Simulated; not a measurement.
A set of related cells and their band gap.

Cell A: Al9GaN10 (P3m1), 20 atoms in the cell; this is a structure built by hand that this text hasn't matched to a measured one, k-point mesh 12×12×2 on the run's own vectors.
```yaml
crystal:
  lattice:
    - [3.13849, 0.00000, 0.00000]
    - [-1.56924, 2.71801, 0.00000]
    - [0.00000, 0.00000, 25.22482]
  atoms:
    - { symbol: Al, position: [0.33333, 0.66667, 0.99997] }
    - { symbol: N, position: [0.33333, 0.66667, 0.07578] }
    - { symbol: Al, position: [0.66667, 0.33333, 0.09936] }
    - { symbol: N, position: [0.66667, 0.33333, 0.17519] }
    - { symbol: Al, position: [0.33333, 0.66667, 0.19878] }
    - { symbol: N, position: [0.33333, 0.66667, 0.27461] }
    - { symbol: Al, position: [0.66667, 0.33333, 0.29808] }
    - { symbol: N, position: [0.66667, 0.33333, 0.37393] }
    - { symbol: Ga, position: [0.33333, 0.66667, 0.40093] }
    - { symbol: N, position: [0.33333, 0.66667, 0.47974] }
    - { symbol: Al, position: [0.66667, 0.33333, 0.50292] }
    - { symbol: N, position: [0.66667, 0.33333, 0.57879] }
    - { symbol: Al, position: [0.33333, 0.66667, 0.60237] }
    - { symbol: N, position: [0.33333, 0.66667, 0.67820] }
    - { symbol: Al, position: [0.66667, 0.33333, 0.70178] }
    - { symbol: N, position: [0.66667, 0.33333, 0.77759] }
    - { symbol: Al, position: [0.33333, 0.66667, 0.80118] }
    - { symbol: N, position: [0.33333, 0.66667, 0.87699] }
    - { symbol: Al, position: [0.66667, 0.33333, 0.90057] }
    - { symbol: N, position: [0.66667, 0.33333, 0.97638] }
```

Cell B: Al4GaN5 (P3m1), 20 atoms in the cell; this is a structure built by hand that this text hasn't matched to a measured one, k-point mesh 12×12×2 on the run's own vectors.
```yaml
crystal:
  lattice:
    - [3.14729, 0.00000, 0.00000]
    - [-1.57365, 2.72564, 0.00000]
    - [0.00000, 0.00000, 25.33119]
  atoms:
    - { symbol: Al, position: [0.33333, 0.66667, 0.99992] }
    - { symbol: N, position: [0.33333, 0.66667, 0.07541] }
    - { symbol: Al, position: [0.66667, 0.33333, 0.09876] }
    - { symbol: N, position: [0.66667, 0.33333, 0.17424] }
    - { symbol: Al, position: [0.33333, 0.66667, 0.19760] }
    - { symbol: N, position: [0.33333, 0.66667, 0.27309] }
    - { symbol: Al, position: [0.66667, 0.33333, 0.29635] }
    - { symbol: N, position: [0.66667, 0.33333, 0.37186] }
    - { symbol: Ga, position: [0.33333, 0.66667, 0.39845] }
    - { symbol: N, position: [0.33333, 0.66667, 0.47669] }
    - { symbol: Ga, position: [0.66667, 0.33333, 0.50299] }
    - { symbol: N, position: [0.66667, 0.33333, 0.58154] }
    - { symbol: Al, position: [0.33333, 0.66667, 0.60451] }
    - { symbol: N, position: [0.33333, 0.66667, 0.68005] }
    - { symbol: Al, position: [0.66667, 0.33333, 0.70340] }
    - { symbol: N, position: [0.66667, 0.33333, 0.77889] }
    - { symbol: Al, position: [0.33333, 0.66667, 0.80224] }
    - { symbol: N, position: [0.33333, 0.66667, 0.87773] }
    - { symbol: Al, position: [0.66667, 0.33333, 0.90108] }
    - { symbol: N, position: [0.66667, 0.33333, 0.97657] }
```

Cell C: Al7Ga3N10 (P3m1), 20 atoms in the cell; this is a structure built by hand that this text hasn't matched to a measured one, k-point mesh 12×12×2 on the run's own vectors.
```
CELL_PARAMETERS angstrom
      3.15623     0.00000     0.00000
     -1.57812     2.73338     0.00000
      0.00000     0.00000    25.44398
ATOMIC_POSITIONS crystal
  Al 0.66667 0.33333 0.99979
  N  0.66667 0.33333 0.07490
  Al 0.00000 0.00000 0.09808
  N  0.00000 0.00000 0.17319
  Al 0.66667 0.33333 0.19629
  N  0.66667 0.33333 0.27143
  Ga 0.00000 0.00000 0.29781
  N  0.00000 0.00000 0.37568
  Ga 0.66667 0.33333 0.40163
  N  0.66667 0.33333 0.47954
  Ga 0.00000 0.00000 0.50563
  N  0.00000 0.00000 0.58379
  Al 0.66667 0.33333 0.60659
  N  0.66667 0.33333 0.68175
  Al 0.00000 0.00000 0.70494
  N  0.00000 0.00000 0.78004
  Al 0.66667 0.33333 0.80322
  N  0.66667 0.33333 0.87833
  Al 0.00000 0.00000 0.90151
  N  0.00000 0.00000 0.97661
```

Plane-wave PAW calculations with the program, its default PAW set, cutoff 420 eV, 500 eV for r2SCAN. The structures are at rest with PBE; other levels are single points on them. HSE06 runs on coarser k-point meshes, which give the PBE gaps of the finer ones within 0.03 eV. Neutral cells; Fermi-Dirac smearing of at most 0.05 eV in the solids, energies taken to zero width. The lattices are those relaxed with PBE, so at other levels the solids can be strained, which adds to the spread. Larger cells are relaxed from a start prepared with the learned potential CHGNet, on a coarser mesh till forces fall under 0.03 eV/Å, which some starts already meet. No structure search was made; lower ones may exist. Spin-orbit coupling is left out. A dispersion term ran beside these levels; it doesn't touch the electrons. Gaps are highest filled to lowest empty Kohn-Sham level on the run's k-point mesh, states of defects and surfaces included; edges off the mesh make the true gap smaller, and under 0.08 eV counts as none.

What does HSE06 give for the band gap of each cell (eV)?


```csv
system,HSE06
A,4.68
B,4.14
C,3.78
```

With HSE06 the value is lowest for C and highest for A.

And at the other levels?


| cell | PBE | r2SCAN |
|---|---|---|
| A | 3.37 | 3.91 |
| B | 2.87 | 3.34 |
| C | 2.53 | 2.98 |

With PBE the value is lowest for C and highest for A. With r2SCAN the value is lowest for C and highest for A.
